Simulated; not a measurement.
**ZnSiP2: energy against strain**

ZnSiP2 (chalcopyrite, I-42d, 18.707 Å³/atom and stress up to 0.01 GPa in the relaxed cell, c along z) under an equal strain ε in the (001) plane with the normal axis free, as in a coherent film. PBEsol in a plane-wave DFT program (PAW, default set), 420 eV, 9×9×9 Γ-centred mesh, Fermi-Dirac smearing 0.05 eV; ions are relaxed, or left where forces stay under 0.02 eV/Å, within the symmetry of each cell.

Here s stands for strain and y for E less E0.

```csv
strain (%),E less E0 (meV/atom)
-1.50,3.88
-0.75,0.95
0.00,0.00
0.75,0.92
1.50,3.60
3.00,?
```

The 5 complete rows are fitted with a parabola, y against s. Least squares gives y = 0.000 - 0.0787·s + 1.6622·s². Residuals (row less fit): 0.022, -0.044, 0.000, 0.044, -0.022; standard error 0.049 (degrees of freedom: 2). The quadratic coefficient over the volume, 1.6622 meV × 10⁴ × 0.1602 / 18.707 Å³, is the biaxial elastic modulus of this plane = 142 ± 2 GPa (± standard error of the fit, which holds the terms cut off).

Problem. What does the fit predict for y at s = 3.00, and how far is the calculated value from it?

Solution. y = 0.000 - 0.0787 × 3.00 + 1.6622 × 3.00² = 14.724 meV/atom. The calculation gives 13.85 meV/atom, 0.874 meV/atom below the prediction (6.3 % of the range of y in the table). The row lies outside the fitted rows, so this is an extrapolation. From the scatter of the fitted rows alone, a prediction at this place has a standard error of 0.202 meV/atom, so the miss is 4.3 times that.

A polynomial of degree 3 through the 8 other runs of the series gives 13.84 there, so most of the miss is curvature that the fit leaves out. Rows are the converged runs of the series near zero and its far end; series whose fitted rows scatter by over a few per cent of the range, as at a crossing or softening among them, aren't shown in this form, nor equations of state whose B0' disagrees with the runs' pressures. Most that stay on the fit to the last digits aren't either.
